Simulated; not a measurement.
The reference is GaSe in the beta-GaS type structure (space group P6_3/mmc, No. 194; a = 3.769 Å, c = 15.960 Å; layered, stacked along the Cartesian z axis).

Perturbation: the layers are restacked (two layers a cell, second shifted by a/√3 one way, start P-6m2; a/√3 is a third of the long diagonal of a hexagonal layer's cell, and shifts in brackets are in units of the in-plane vectors) and relaxed.

Levels (PAW): PBE-D3(BJ) (420 eV, scalar-relativistic without spin-orbit coupling); PBE+SOC (420 eV, with spin-orbit coupling).

The geometry is relaxed with PBE-D3(BJ).

| Item | Value |
|---|---|
| PBE-D3(BJ) valence-band top at Γ | 0.00, -1.26, -1.26 eV |
| PBE-D3(BJ) width of the top valence band | 2.29 eV |
| PBE-D3(BJ) band gap | 0.81 eV |

Q: What does PBE+SOC give at this geometry for the electron mass, valence-band top at Γ, width of the top valence band and band gap?

A: The electron mass comes out as 0.091 mₑ along c, 0.12 mₑ across (at Γ); the valence-band top at Γ (three highest Kramers pairs, from the VBM) goes from 0.00, -1.26, -1.26 eV to 0.00, -1.14, -1.27 eV; the width of the top valence band stays essentially unchanged (2.29 eV against 2.27 eV); the band gap drops by 0.02 eV, from 0.81 eV to 0.79 eV.

Single points use the geometry relaxed with PBE-D3(BJ). Differences between runs with and without spin-orbit coupling are approximate. Effective masses come from finite differences of ±0.01 Å⁻¹. Stability against distortions was not tested.
